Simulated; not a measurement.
## Bi2Se3, stacking variants

Consider Bi₂Se₃ in the Bi2Te3 type structure (space group R-3m, No. 166; a = 4.145 Å, c = 29.268 Å (hexagonal axes)).

Each stacking is relaxed in cell and atoms within its starting symmetry, which holds the sideways shift between layers fixed, so a stacking need not be a minimum against sliding; a/√3 is a third of the long diagonal of a hexagonal layer's cell, and shifts in brackets are in units of the in-plane vectors.

The values are results of an electronic-structure code, r2SCAN+rVV10, PAW, cutoff 500 eV, spin-orbit coupling left out, earlier PAW set, not measurements.

Notes on the quantities. energy relative to the base: σ→0; gap character: in this cell's own zone, which can be folded.

```tsv
case	energy relative to the base	gap character	density
base	0 meV/atom	direct at Γ	7.49 g/cm³
two layers a cell, second turned by 180° and shifted by a/√3 one way, start P6_3mc	+1 meV/atom	direct at Γ	7.44 g/cm³
two layers a cell, second turned by 180° and not shifted, start P6_3/mmc	+25 meV/atom	indirect, Γ–M (43 % along) → Γ	6.88 g/cm³
one layer a cell, next layer shifted by a/√3 one way, start R-3m	+24 meV/atom	indirect, k = (1/3, 1/3, -0.444) in the run's primitive reciprocal basis → Γ	6.90 g/cm³
two layers a cell, second shifted by a/√3 one way, start P-3m1	+12 meV/atom	direct at Γ	7.18 g/cm³
one layer a cell, next layer not shifted, start P-3m1	+4 meV/atom	direct at Γ	7.36 g/cm³
```

Spin-orbit coupling, missing from the scalar runs, can matter with Bi. No phonon test of stability was made. k-point labels follow each cell's own Brillouin zone.
